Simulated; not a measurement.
Ni: response to strain

Base system: Ni in the fcc (Cu type) structure (space group Fm-3m, No. 225; a = 3.5206 Å; ferromagnetic; relaxed with 0.1 eV smearing). Axes: x, y, z lie along the cube axes.

Strains are applied to the cell and any free atomic positions relax; under biaxial strain the out-of-plane vector relaxes too; under stress the whole cell relaxes.

Level of theory: plane-wave PAW DFT at the PBE level (unnamed code 420 eV), without spin-orbit coupling.

Notes on the quantities. energy relative to the base: free energy F; pressure: mean of the normal stresses, compression positive.

```csv
variant,energy relative to the base,largest site moment,shortest interatomic distance,pressure
base,0 meV/atom,0.67 μB,248.9 pm,0.0 GPa
"biaxial strain +2.25 %, plane normal [001], relaxed out of plane",+7.7 meV/atom,0.67 μB,248.5 pm,-3.2 GPa
isotropic strain −4.87 %,+174 meV/atom,0.61 μB,236.8 pm,42.5 GPa
isotropic strain −4.79 %,+168 meV/atom,0.61 μB,237.0 pm,41.5 GPa
isotropic strain +3.67 %,+71 meV/atom,0.71 μB,258.1 pm,-16.3 GPa
uniaxial strain ε_xx = −1.29 %,+1.6 meV/atom,0.66 μB,247.3 pm,2.6 GPa
uniaxial strain ε_xx = +1.05 %,+1.0 meV/atom,0.67 μB,248.9 pm,-2.0 GPa
uniaxial strain ε_zz = −2.10 %,+4.3 meV/atom,0.66 μB,246.3 pm,4.4 GPa
tensor shear ε_yz = +0.80 %,?,0.67 μB,?,0.1 GPa
"uniaxial stress, 1 GPa compression along x",+0.2 meV/atom,0.66 μB,248.5 pm,–
```

**Question.** What belongs in the blanks?

**Answer.** 
- tensor shear ε_yz = +0.80 %, energy relative to the base: +1.1 meV/atom
- tensor shear ε_yz = +0.80 %, shortest interatomic distance: 247.0 pm

The magnetic state is the one reached from the starting moments; the real material's order can differ, and small cells can't hold many antiferromagnetic ones. Stability under load was not tested beyond the relaxation.
